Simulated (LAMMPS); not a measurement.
MD of CdSe (zinc blende) with 75 % of Cd sites Hg at zero pressure over temperature, 4096 atoms; each row names its start.

Level of theory: classical MD, pair style sw, file CdTeZnSeHgS0.sw (LAMMPS).

```tsv
T (K), start	state	volume	enthalpy	first peak of g(r), Hg-Se	coordination number of Hg by Se	D(Cd)	D(Hg)	D(Se)	viscosity
300, crystal	crystal; no diffusion seen in 30 ps	28.2018 ± 0.0002 Å³/atom	-1.8557 ± 0.0001 eV/atom	2.64 Å, height 15.6	4.00 (counted to 3.62 Å)	-	-	-	-
810, crystal	crystal; no diffusion seen in 30 ps	28.4366 ± 0.0010 Å³/atom	-1.7160 ± 0.0002 eV/atom	2.64 Å, height 9.6	4.00 (counted to 3.70 Å)	-	-	-	-
1100, melt	liquid	29.77 ± 0.03 Å³/atom	-1.3579 ± 0.0009 eV/atom	2.75 Å, height 4.5	3.88 (counted to 3.58 Å)	(7.1 ± 0.3) × 10^-6 cm²/s	(1.76 ± 0.10) × 10^-5 cm²/s	(1.30 ± 0.04) × 10^-5 cm²/s	3.4 ± 0.6 mPa s
1340, melt	liquid	31.11 ± 0.05 Å³/atom	-1.2336 ± 0.0006 eV/atom	2.76 Å, height 3.9	3.65 (counted to 3.58 Å)	(3.07 ± 0.10) × 10^-5 cm²/s	(4.6 ± 0.1) × 10^-5 cm²/s	(3.80 ± 0.04) × 10^-5 cm²/s	2.0 ± 0.2 mPa s
1630, melt	liquid	33.50 ± 0.05 Å³/atom	-1.100 ± 0.001 eV/atom	2.75 Å, height 3.6	3.41 (counted to 3.62 Å)	(6.2 ± 0.4) × 10^-5 cm²/s	(8.8 ± 0.2) × 10^-5 cm²/s	(7.5 ± 0.2) × 10^-5 cm²/s	-
```

Caution (rows 300, crystal; 810, crystal): the random arrangement on this lattice is imposed, and need not be a phase that exists in equilibrium.

Caution (rows 810, crystal; 1100, melt; 1340, melt; 1630, melt): a run this short can hold a crystal over, or a liquid under, the potential's own melting point, which these runs don't give.

Caution (rows 1100, melt; 1340, melt; 1630, melt): the real alloy melts over a range of temperatures, between solidus and liquidus, and loses its more volatile elements when open.

States go by the mean squared displacement: a species diffuses where it passes 1.5 Å², still rises and gives D over 1e-6 cm²/s; a crystal has left its structure where atoms lie 0.35 Å off their sites on average or a cubic box changes its shape by 3 %, or the axial ratios of another lie 8 % off the starting cell's, which the potential's own relaxation can also do.

Errors of D are the spread over four groups of atoms in one short run; a floor of about 5 %, a picked value, is safer.

The ± values are statistical; the model's systematic error is not in them.
